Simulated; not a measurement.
Sb (nearly simple cubic once relaxed: P4/mmm at LDA and r²SCAN, slightly distorted to C2/m at PBEsol and r²SCAN+rVV10; 4 atoms in the cell; start mp-567409; another form than the element's usual one): cohesive energy by level of theory

No measured value is used here.

| level (code) | value (eV/atom) | cell (Å³/atom) |
|---|---|---|
| LDA | ___ | 28.12 |
| PBEsol | 3.07 | 28.69 |
| r²SCAN | 2.49 | 29.40 |
| r²SCAN+rVV10 | 2.75 | 28.98 |

Task: Fill in the missing entries.

Result: 
- LDA, value (eV/atom): 3.63

Free atoms are spin-polarised, in the lowest state found; at levels without +SOC their spin–orbit coupling is left out.  Density-functional levels without +SOC have no spin–orbit coupling, which shifts binding energies of heavy elements. LDA, PBEsol, r²SCAN, r²SCAN+rVV10: the relaxation could not lower the start's symmetry, so the cell can be a saddle point above a distorted one. Each level is taken at its own relaxed cell. Cutoffs differ between the levels. The program's density-functional and Hartree–Fock values are scalar-relativistic unless marked +SOC, with PAW data made under PBE.

A start named mp-… is a Materials Project structure, which need not be a measured phase.
